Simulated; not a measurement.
System: interstitial Na in tetragonal SrTiO3 (charge state +1). The step: several atoms move together, Na the farthest; the atom moves 2.74 Å along (-0.30, 0.30, 0.19) of the unit cell; the moving atom starts with neighbours 2 O at 2.12, O at 2.14, O at 2.17; Sr at 2.36, Sr at 2.64 Å and ends with 4 O at 2.14; Sr at 2.31, Sr at 2.53 Å. DFT values are from the program (plane-wave PAW, 420 eV unless said) in a cell of 80 host sites, spin-restricted, static, with no finite-size correction. The charge state is imposed; whether it is stable for some Fermi level was not computed. Sites that were not tried may lie lower. For the PBE band: the check of the saddle point's order was inconclusive.

| Level | Forward barrier (eV) | Cost of the band or of the saddle's single point |
|---|---|---|
| CHGNet universal potential (has no charge state), its own band | 0.69 | - |
| PBE, one k-point at (0.250, 0.250, 0.250), band relaxed | 0.84 | very roughly 4 core-hours |
| PBE, a 2×2×2 k-point mesh shifted by half a step, same geometries | 0.86 | about 4 core-minutes (a rough figure) |
| r2SCAN at 500 eV, one k-point at (0.250, 0.250, 0.250), same geometries | [?] | about 2.5 core-minutes (a rough figure) |

Q: Some entries are withheld; supply them.

A: 
- r2SCAN at 500 eV, one k-point at (0.250, 0.250, 0.250), same geometries, Forward barrier (eV): 0.87

The program is an electronic-structure code.
